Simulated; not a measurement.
Lattice thermal conductivity of rock salt KBr at 300 K from a three-phonon Boltzmann calculation with natural isotopes (plane waves, PAW). Reference run: PBEsol, third-order constants from a 54-atom supercell out to 6.9 Å, harmonic mesh 6×6×6, k mesh 6×6×6, scattering mesh 13×13×13. Unless called populations, κ holds the coherence term between modes besides the Boltzmann populations.

```csv
run,highest ν (THz),κ (W/m/K)
"PBEsol, reference",4.75,3.0
LDA,5.14,…
PBE,4.52,2.6
```

### Question
Some entries are withheld; supply them.

### Answer

- LDA, κ (W/m/K): 4.8

The PAW data sets were generated under PBE and serve the other functionals too.

The program is a quantum-chemistry and plane-wave code.
